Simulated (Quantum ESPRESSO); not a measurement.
# Worked example: self-consistent single point of AgGaS₂ (I-42d, 8 atoms in the cell) in Quantum ESPRESSO

Method: PBE, PSlibrary PAW (PBE) pseudopotentials (plane waves; Quantum ESPRESSO).

Input as run:

```fortran
&CONTROL
  calculation = 'scf'
  prefix = 'AgGaS2'
  outdir = './work'
  pseudo_dir = './'
  tprnfor = .true.
  tstress = .true.
/
&SYSTEM
  ibrav = 0
  nat = 8
  ntyp = 3
  ecutwfc = 70
  ecutrho = 420
  occupations = 'smearing'
  smearing = 'gauss'
  degauss = 0.0036749
/
&ELECTRONS
  conv_thr = 1e-10
/
ATOMIC_SPECIES
Ga    69.7230  Ga.pbe-dn-kjpaw_psl.1.0.0.UPF
Ag   107.8682  Ag.pbe-n-kjpaw_psl.1.0.0.UPF
S     32.0600  S.pbe-n-kjpaw_psl.1.0.0.UPF
ATOMIC_POSITIONS {bohr}
Ga    0.0000000000    0.0000000000    9.7320895418
Ga    5.4424112389    0.0000000000    4.8660447709
Ag    0.0000000000    0.0000000000    0.0000000000
Ag    0.0000000000    5.4424112389    4.8660447709
S     2.2858127204    2.7212056195   12.1651119273
S     2.7212056195   -2.2858127204    7.2990671564
S     3.1565985186    2.7212056195    2.4330223855
S     2.7212056195    7.7282239593   -2.4330223855
K_POINTS {automatic}
6 6 6  0 0 0
CELL_PARAMETERS {bohr}
  -5.4424112389     5.4424112389     9.7320895418
   5.4424112389    -5.4424112389     9.7320895418
   5.4424112389     5.4424112389    -9.7320895418
```

Log, with long lists cut:

```
     file Ga.pbe-dn-kjpaw_psl.1.0.0.UPF: wavefunction(s)  4S renormalized
     file Ag.pbe-n-kjpaw_psl.1.0.0.UPF: wavefunction(s)  5S 5P renormalized
     file S.pbe-n-kjpaw_psl.1.0.0.UPF: wavefunction(s)  3S 3P renormalized
     Message from routine setup:
     using ibrav=0 with symmetry is DISCOURAGED, use correct ibrav instead
     G-vector sticks info
     --------------------
     sticks:   dense  smooth     PW     G-vecs:    dense   smooth      PW
     Sum        5013    3327   1023               167743    91219   15361

     bravais-lattice index     =            0
     lattice parameter (alat)  =      12.4078  a.u.
     unit-cell volume          =    1153.0517 (a.u.)^3
     number of atoms/cell      =            8
     number of atomic types    =            3
     number of electrons       =        72.00
     number of Kohn-Sham states=           43
     kinetic-energy cutoff     =      70.0000  Ry
     charge density cutoff     =     420.0000  Ry
     scf convergence threshold =      1.0E-10
     mixing beta               =       0.7000
     number of iterations used =            8  plain     mixing
     Exchange-correlation= SLA  PW   PBX  PBC
                           (   1   4   3   4   0   0   0)

     crystal axes: (cart. coord. in units of alat)
               a(1) = (  -0.438629   0.438629   0.784353 )
               a(2) = (   0.438629  -0.438629   0.784353 )
               a(3) = (   0.438629   0.438629  -0.784353 )

     reciprocal axes: (cart. coord. in units 2 pi/alat)
               b(1) = (  0.000000  1.139917  0.637468 )
               b(2) = (  1.139917  0.000000  0.637468 )
               b(3) = (  1.139917  1.139917  0.000000 )

     ./Ga.pbe-dn-kjpaw_psl.1.0.0.UPF
     Pseudo is Projector augmented-wave + core cor, Zval = 13.0
     Shape of augmentation charge: PSQ
     Using radial grid of 1205 points,  6 beta functions with:
     Q(r) pseudized with 0 coefficients

     ./Ag.pbe-n-kjpaw_psl.1.0.0.UPF
     Pseudo is Projector augmented-wave + core cor, Zval = 11.0
     Shape of augmentation charge: PSQ
     Using radial grid of 1237 points,  6 beta functions with:
     Q(r) pseudized with 0 coefficients

     ./S.pbe-n-kjpaw_psl.1.0.0.UPF
     Pseudo is Projector augmented-wave + core cor, Zval =  6.0
     Shape of augmentation charge: PSQ
     Using radial grid of 1151 points,  6 beta functions with:
     Q(r) pseudized with 0 coefficients

     atomic species   valence    mass     pseudopotential
     Ga               13.00    69.72300     Ga( 1.00)
     Ag               11.00   107.86820     Ag( 1.00)
     S                 6.00    32.06000     S ( 1.00)

      8 Sym. Ops. (no inversion) found ( 4 have fractional translation)

   Cartesian axes

     site n.     atom                  positions (alat units)
         1        Ga     tau(   1) = (   0.0000000   0.0000000   0.7843532  )
         2        Ga     tau(   2) = (   0.4386286   0.0000000   0.3921766  )
         3        Ag     tau(   3) = (   0.0000000   0.0000000   0.0000000  )
         4        Ag     tau(   4) = (   0.0000000   0.4386286   0.3921766  )
         5        S      tau(   5) = (   0.1842240   0.2193143   0.9804415  )
         6        S      tau(   6) = (   0.2193143  -0.1842240   0.5882649  )
         7        S      tau(   7) = (   0.2544046   0.2193143   0.1960883  )
         8        S      tau(   8) = (   0.2193143   0.6228526  -0.1960883  )

     number of k points=    30  Gaussian smearing, width (Ry)=  0.0037
                       cart. coord. in units 2pi/alat
        k(    1) = (   0.0000000   0.0000000   0.0000000), wk =   0.0092593
        k(    2) = (   0.1899861   0.1899861   0.0000000), wk =   0.0370370
        k(    3) = (   0.3799722   0.3799722   0.0000000), wk =   0.0370370
   [... 27 lines left out ...]

     Dense  grid:   167743 G-vectors     FFT dimensions: (  96,  96,  90)

     Smooth grid:    91219 G-vectors     FFT dimensions: (  72,  72,  72)

     Initial potential from superposition of free atoms

     starting charge      71.9934, renormalised to      72.0000

     Self-consistent Calculation

     iteration #  1     ecut=    70.00 Ry     beta= 0.70
     Davidson diagonalization with overlap
     ethr =  1.00E-02,  avg # of iterations =  5.0

     Threshold (ethr) on eigenvalues was too large:
     Diagonalizing with lowered threshold

     Davidson diagonalization with overlap
     ethr =  4.27E-04,  avg # of iterations =  7.0

     total energy              =   -1531.80228708 Ry
     estimated scf accuracy    <       0.26357427 Ry

     iteration #  2     ecut=    70.00 Ry     beta= 0.70
     Davidson diagonalization with overlap
     ethr =  3.66E-04,  avg # of iterations =  4.4

     total energy              =   -1531.88716394 Ry
     estimated scf accuracy    <       0.11090020 Ry

     iteration #  3     ecut=    70.00 Ry     beta= 0.70
     Davidson diagonalization with overlap
     ethr =  1.54E-04,  avg # of iterations =  3.5

     total energy              =   -1531.91894461 Ry
     estimated scf accuracy    <       0.00893096 Ry

   [... 7 blocks of this kind left out ...]

     iteration # 11     ecut=    70.00 Ry     beta= 0.70
     Davidson diagonalization with overlap
     ethr =  2.28E-11,  avg # of iterations =  9.2

     total energy              =   -1531.93536980 Ry
     estimated scf accuracy    <          5.9E-09 Ry

     iteration # 12     ecut=    70.00 Ry     beta= 0.70
     Davidson diagonalization with overlap
     ethr =  8.26E-12,  avg # of iterations =  2.6

     End of self-consistent calculation

          k = 0.0000 0.0000 0.0000 ( 11477 PWs)   bands (ev):

    -8.5290  -8.5253  -8.5253  -8.3241  -8.3057  -8.3057  -8.2372  -8.2305
    -8.2201  -8.2088  -7.4033  -5.6408  -5.6408  -5.5515  -1.0634   1.2728
     1.8395   1.9190   2.0865   2.0865   2.4604   2.6893   2.6893   2.9123
     3.2611   3.2611   3.5161   3.6614   4.1033   4.2258   4.6168   4.6168
     4.8193   6.1503   6.1503   6.4369   7.5667   9.2290   9.8721  11.1426
    11.4793  11.4793  12.1897

          k = 0.1900 0.1900 0.0000 ( 11429 PWs)   bands (ev):

    -8.5310  -8.5286  -8.5153  -8.3341  -8.3220  -8.3074  -8.2350  -8.2289
    -8.2205  -8.2100  -7.2610  -5.7730  -5.6890  -5.5714  -0.9188   0.8949
     1.8029   1.9094   2.0177   2.3211   2.6612   2.7751   2.8700   3.0475
     3.0577   3.3700   3.5856   3.7873   3.8715   4.0024   4.4691   4.9580
     5.1352   5.2576   6.0613   6.1708   8.4621   9.5946  10.5098  10.5810
    11.1916  11.6638  12.1144

   [... 28 blocks of this kind left out ...]

     the Fermi energy is     6.8001 ev

!    total energy              =   -1531.93536980 Ry
     estimated scf accuracy    <          5.3E-11 Ry
     smearing contrib. (-TS)   =      -0.00000000 Ry
     internal energy E=F+TS    =   -1531.93536980 Ry

     The total energy is F=E-TS. E is the sum of the following terms:
     one-electron contribution =    -274.94190072 Ry
     hartree contribution      =     204.41794693 Ry
     xc contribution           =    -141.78223945 Ry
     ewald contribution        =    -357.28917479 Ry
     one-center paw contrib.   =    -962.34000177 Ry

     convergence has been achieved in  12 iterations

     Forces acting on atoms (cartesian axes, Ry/au):

     atom    1 type  1   force =     0.00000000    0.00000000    0.00000000
     atom    2 type  1   force =     0.00000000    0.00000000    0.00000000
     atom    3 type  2   force =    -0.00000000   -0.00000000    0.00000000
     atom    4 type  2   force =    -0.00000000    0.00000000    0.00000000
     atom    5 type  3   force =     0.01066090   -0.00000000    0.00000000
     atom    6 type  3   force =    -0.00000000   -0.01066090    0.00000000
     atom    7 type  3   force =    -0.01066090    0.00000000    0.00000000
     atom    8 type  3   force =    -0.00000000    0.01066090   -0.00000000

     Total force =     0.021322     Total SCF correction =     0.000002

          total   stress  (Ry/bohr**3)                   (kbar)     P=       26.33
   0.00017079   0.00000000   0.00000000           25.12        0.00        0.00
  -0.00000000   0.00017079   0.00000000           -0.00       25.12        0.00
   0.00000000   0.00000000   0.00019540            0.00        0.00       28.74

   JOB DONE.
```

The run converged in 12 iterations.

The starting cell has typed, rounded lattice constants, without a prior relaxation at this level.

Cost on one core of a shared machine: roughly 10 min.
